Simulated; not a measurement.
## BN: response to strain

Base system: BN in the wurtzite structure (space group P6_3mc, No. 186; a = 2.5232 Å, c = 4.1751 Å). Axes: x lies along a and z along c of the hexagonal cell.

Strains are applied to the cell and any free atomic positions relax.

Level of theory: DFT with LDA, PAW potentials and a 420 eV plane-wave cutoff, scalar-relativistic without spin-orbit coupling.

Notes on the quantities. pressure: mean of the normal stresses, compression positive.

```
variant                          pressure  shortest interatomic distance  width of the top valence band
------------------------------  ---------  -----------------------------  -----------------------------
base                             0.00 GPa                     2.926 bohr                        5.56 eV
uniaxial strain ε_zz = −3.00 %  13.56 GPa                     2.874 bohr                        5.52 eV
uniaxial strain ε_zz = −2.40 %  10.63 GPa                     2.889 bohr                        5.55 eV
uniaxial strain ε_zz = −1.80 %   7.80 GPa                     2.905 bohr                        5.57 eV
uniaxial strain ε_zz = −1.20 %   5.09 GPa                     2.921 bohr                        5.59 eV
uniaxial strain ε_zz = −0.60 %   2.49 GPa                     2.924 bohr                        5.60 eV
```

The levels and masses belong to the bands next to the band gap. Stability against distortions was not tested.
